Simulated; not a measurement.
RbCl in the rock salt structure (space group Fm-3m, No. 225)

RbCl is taken in the cubic space group Fm-3m (No. 225), the rock salt structure, Pearson symbol cF8. Cell: a = 6.614 Å, b = 6.614 Å, c = 6.614 Å, α = 90.00°, β = 90.00°, γ = 90.00°. Cl on 4a sees 6 Rb at 3.307 Å (octahedral). Rb on 4b has 6 Cl at 3.307 Å (octahedral). (Neighbours: up to the widest gap in distance over summed covalent radii, below 1.35, at either atom; cation-cation and far metal-metal contacts left out.)
(The calculation used a cell of 2 atoms; values per cell refer to that cell.)

Method: r2SCAN, PAW, cutoff 500 eV, no SOC. k-mesh 9×9×9 (Γ-centred); smearing 0.05 eV (Fermi–Dirac).

* **Volume per atom**: 36.16 Å³
* **Density**: 2.78 g/cm³
* **Band gap**: 5.55 eV, direct at Γ
* **Electron mass**: 0.43 mₑ
* **Lowest conduction-band minima above the VBM**: Γ 5.55 eV; X along ⟨100⟩ 6.67 eV
* **Total energy**: -2182.982 eV/atom (σ→0; compares only within this code and set-up)

Masses are band curvatures over ±0.01 Å⁻¹ around the edge. No phonon test of stability was made.
